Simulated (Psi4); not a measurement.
Psi4 1.11, TPSS/def2-svp: 2,3,3,3-tetrafluoropropene (C=C(F)C(F)(F)F), 9 atoms. The geometry is a generated start, not checked to be a minimum at this level.

| Quantity | Result |
|---|---|
| task | energy |
| method | tpss |
| basis | def2-svp |
| memory | 3 GB |
| maxiter | 100 |
| keys of the molecule block | symmetry c1 |
| scf_type | df (default) |
| guess | auto, which took SAD (default) |
| scf_initial_accelerator | adiis (default) |
| e_convergence | 1e-06 (default) |
| d_convergence | 1e-06 (default) |
| dft_radial_points | 75 (default) |
| dft_spherical_points | 302 (default) |
| basis functions | 108 |
| grid points | 192958 |

```xyz
9

C      1.3592    -0.3638    -0.2816
C      0.3727     0.3132     0.2712
F      0.5851     1.3249     1.1264
C     -1.1035     0.0669     0.0370
F     -1.7464    -0.2643     1.1627
F     -1.7225     1.1414    -0.4654
F     -1.2909    -0.9346    -0.8306
H      1.1654    -1.1692    -0.9642
H      2.3810    -0.1145    -0.0555
```

One run each on 2 threads. Values of diis_max_vecs tried: 3, 6, 10 (default), 20.

Question: Predict the course of the SCF iterations along this series.

Answer: Fewest SCF iterations, within one of each other: 6 with 10, 10 (default) with 10, 20 with 10. The count rises to 19 at 3. All converge to one solution.

| diis_max_vecs | SCF iterations | end |
|---|---|---|
| 3 | 19 | same solution |
| 6 | 10 | same solution |
| 10 (default) | 10 | same solution |
| 20 | 10 | same solution |
